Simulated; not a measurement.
Starting structure for OH on the 1x1 (111) surface of fcc Ni, ferromagnetic, one in a 1x1 cell, started at the site 'hollow Ni-Ni-Ni over Ni at depth 2.0 Å'.

```
CELL_PARAMETERS angstrom
      2.48857     0.00000     0.00000
     -1.24429     2.15517     0.00000
      0.00000     0.00000    25.50000
ATOMIC_POSITIONS crystal
  Ni 0.33333 0.66667 0.38155
  Ni 0.66667 0.33333 0.46024
  Ni 0.00000 0.00000 0.53976
  Ni 0.33333 0.66667 0.61845
  O  0.00000 0.00000 0.66943
  H  0.22101 0.00000 0.70080
```

Computed with PBE (plane waves to 420 eV, PAW).

Set-up: 6 atoms, 6.0 Å thick at the start under the adsorbate (thin: gaps and levels are the slab's own); mesh 14x14x1; 0.1 eV smearing; dipole correction on; 2 atoms held, the rest relaxed; no symmetry held; spin-polarised, no spin-orbit, no U, no dispersion correction. Held atoms (counted from 1): 1, 2.

Q: Which atoms move most when this structure relaxes, how far, and what energy is gained?

A: the energy falls by 0.56 eV. The run ends with a moment of 3.1 μB a cell. At the end it is bonded to 2 Ni. In PBE it is, or lies within 0.03 eV of, the lowest of the starts that converged. Moves over a fifth of the largest (Å, atoms counted from 1):

```
atom    Δx    Δy     Δz
----  ----  ----  -----
H6    0.81  0.77  -0.14
O5    0.58  0.33   0.26
```

Path of the relaxation:

```tsv
step	E − E_final (eV)	largest force component (eV/Å)
1	0.561	1.335
2	0.490	1.196
3	0.308	1.143
4	0.183	0.244
6	0.049	0.550
7	0.007	0.107
8	0.000	0.054
10	0.000	0.012
```
